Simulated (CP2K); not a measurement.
**Worked example: self-consistent single point of Na (P6_3/mmc, 2 atoms in the cell) in CP2K**

Computed with PBE, GPW, DZVP-MOLOPT-SR-GTH basis, GTH-PBE potentials (GTH_POTENTIALS) run with CP2K.

This input was run:

```
&GLOBAL
  PROJECT na
  RUN_TYPE ENERGY_FORCE
  PRINT_LEVEL LOW
&END GLOBAL
&FORCE_EVAL
  METHOD Quickstep
  STRESS_TENSOR ANALYTICAL
  &DFT
    BASIS_SET_FILE_NAME BASIS_MOLOPT
    POTENTIAL_FILE_NAME GTH_POTENTIALS
    &QS
      METHOD GPW
      EPS_DEFAULT 1E-11
    &END QS
    &MGRID
      CUTOFF 950
      REL_CUTOFF 50
      NGRIDS 5
    &END MGRID
    &SCF
      SCF_GUESS ATOMIC
      EPS_SCF 1E-6
      MAX_SCF 100
      ADDED_MOS 4
      &DIAGONALIZATION
        ALGORITHM STANDARD
      &END DIAGONALIZATION
      &MIXING
        METHOD BROYDEN_MIXING
        ALPHA 0.3
        NBUFFER 10
      &END MIXING
      &SMEAR ON
        METHOD METHFESSEL_PAXTON
        SIGMA [eV] 0.272
      &END SMEAR
    &END SCF
    &KPOINTS
      SCHEME MONKHORST-PACK 8 8 5
      GAMMA_CENTERED T
    &END KPOINTS
    &XC
      &XC_FUNCTIONAL PBE
      &END XC_FUNCTIONAL
    &END XC
    &PRINT
      &MO
        EIGENVALUES T
        OCCUPATION_NUMBERS T
        NDIGITS 8
        FILENAME mo
        &EACH
          QS_SCF 0
        &END EACH
        ADD_LAST NUMERIC
      &END MO
      &MULLIKEN OFF
      &END MULLIKEN
    &END PRINT
  &END DFT
  &SUBSYS
    &CELL
      ABC 3.68877000 3.68877041 6.26919000
      ALPHA_BETA_GAMMA 90.00000000 90.00000000 119.99999634
      PERIODIC XYZ
    &END CELL
    &COORD
      SCALED
      Na       0.33333300     0.66666700     0.25000000
      Na       0.66666700     0.33333300     0.75000000
    &END COORD
    &KIND Na
      BASIS_SET DZVP-MOLOPT-SR-GTH
      POTENTIAL GTH-PBE-q9
    &END KIND
  &END SUBSYS
  &PRINT
    &FORCES ON
    &END FORCES
    &STRESS_TENSOR ON
    &END STRESS_TENSOR
  &END PRINT
&END FORCE_EVAL
```

Output, abridged:

```
 GLOBAL| Method name                                                        CP2K
 GLOBAL| Project name                                                         na
 GLOBAL| Run type                                                   ENERGY_FORCE

 TOTAL NUMBERS AND MAXIMUM NUMBERS

  Total number of            - Atomic kinds:                                   1
                             - Atoms:                                          2
                             - Shell sets:                                     2
                             - Shells:                                        10
                             - Primitive Cartesian functions:                 14
                             - Cartesian basis functions:                     18
                             - Spherical basis functions:                     18

  Maximum angular momentum of- Orbital basis functions:                        1
                             - Local part of the GTH pseudopotential:          2
                             - Non-local part of the GTH pseudopotential:      1

 SCF PARAMETERS         Density guess:                                    ATOMIC
                        max_scf:                                             100
                        max_diis:                                              4
                        eps_scf:                                        1.00E-06
                        eps_diis:                                       1.00E-01
                        eps_eigval:                                     1.00E-05
                        level_shift [a.u.]:                             0.000000
                        added MOs                                         4    0
                        Mixing method:                            BROYDEN_MIXING
                                                charge density mixing in g-space
                        Smear method:                          METHFESSEL_PAXTON
                        Smearing width (sigma) [a.u.]:                  1.00E-02
                        Accuracy threshold:                             1.00E-10
                        No outer SCF

 Extrapolation method: initial_guess

 Number of electrons:                                                         18
 Number of occupied orbitals:                                                  9
 Number of molecular orbitals:                                                13

 Number of orbital functions:                                                 18
 Number of independent orbital functions:                                     18

 SCF WAVEFUNCTION OPTIMIZATION

  Step     Update method      Time    Convergence         Total energy    Change
     1 NoMix/Diag. 0.30E+00      -     0.70734499       -95.6820176279 -9.57E+01
     2 Broy./Diag. 0.30E+00      -     0.00791579       -95.1845200328  4.97E-01
     3 Broy./Diag. 0.30E+00      -     0.01326513       -95.5567050948 -3.72E-01
     4 Broy./Diag. 0.30E+00      -     0.00047210       -95.6513757624 -9.47E-02
     5 Broy./Diag. 0.30E+00      -     0.00072025       -95.6441961310  7.18E-03
     6 Broy./Diag. 0.30E+00      -     0.00000489       -95.6391197460  5.08E-03
     7 Broy./Diag. 0.30E+00      -     0.00000978       -95.6391429942 -2.32E-05
     8 Broy./Diag. 0.30E+00      -     0.00000039       -95.6390997999  4.32E-05

  *** SCF run converged in     8 steps ***

  Electronic density on regular grids:        -17.9999999972        0.0000000028
  Core density on regular grids:               18.0000000000       -0.0000000000
  Total charge density on r-space grids:        0.0000000028
  Total charge density g-space grids:           0.0000000028

  Overlap energy of the core charge distribution:               0.00000000000000
  Self energy of the core charge distribution:               -253.88531259649037
  Core Hamiltonian energy:                                     68.48928242971351
  Hartree energy:                                             104.08901194360406
  Exchange-correlation energy:                                -14.33206953915160
  Smearing free energy correction:                             -0.00001203742529
  Fermi energy:                                                 0.05084219289980

  Total energy:                                               -95.63909979988054

 ENERGY| Total FORCE_EVAL ( QS ) energy [hartree]            -95.639105180134038

 FORCES| Atomic forces [hartree/bohr]
 FORCES|   Atom     x               y               z               |f|
 FORCES|      1 -1.02511519E-04  5.91856890E-05 -7.26311036E-14   1.18370424E-04
 FORCES|      2  1.02511519E-04 -5.91856890E-05 -9.56167077E-14   1.18370424E-04
 FORCES| Sum     5.61654130E-14 -8.33134153E-15 -1.68247811E-13
 FORCES| Total atomic force                                       1.77570524E-13

 STRESS| Analytical stress tensor [bar]
 STRESS|                        x                   y                   z
 STRESS|      x        6.05513175073E+03  -1.29009134886E+02   2.24532058836E-09
 STRESS|      y       -1.29009134886E+02   5.90615307992E+03  -1.04860453036E-09
 STRESS|      z        2.24532058836E-09  -1.04860453036E-09  -6.02690327167E+02
 STRESS| 1/3 Trace                                             3.78619816783E+03
```

The run converged in 8 iterations.

The starting cell comes from a database of computed structures (which also holds hypothetical and non-ambient phases and stackings), without a prior relaxation at this level. Values carry the incompleteness of an atom-centred basis.
